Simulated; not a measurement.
Input:

```
CELL_PARAMETERS angstrom
      3.57123     0.00000     0.00000
     -1.78561     3.09278     0.00000
      0.00000     0.00000     8.74792
ATOMIC_POSITIONS crystal
  Hf 0.66667 0.33333 0.83393
  Zr 0.00000 0.00000 0.50000
  Hf 0.33333 0.66667 0.16607
  O  0.00000 0.00000 0.75125
  O  0.33333 0.66667 0.41561
  O  0.66667 0.33333 0.08314
  O  0.66667 0.33333 0.58439
  O  0.00000 0.00000 0.24875
  O  0.33333 0.66667 0.91686
```

No spin polarisation.

Calculations: PBEsol (plane waves to 420 eV, PAW, without spin-orbit coupling). k-mesh 11×11×4 (Γ-centred); smearing 0.05 eV (Fermi–Dirac).

Q: Estimate the gap character (in this cell's own zone, which can be folded).

A: Indirect, M → Γ.

Q: Estimate the band gap.

A: 3.50 eV.

Each cell is one ordered arrangement of few atoms, which overstates ordering effects compared with a random alloy. Spin-orbit coupling, missing from the scalar runs, can matter with Hf. Stability against distortions was not tested. The cell was made from HfO2 by this change: x(Zr) = 0.333, 9 atoms, P-3m1.

The program is a quantum-chemistry and plane-wave code.
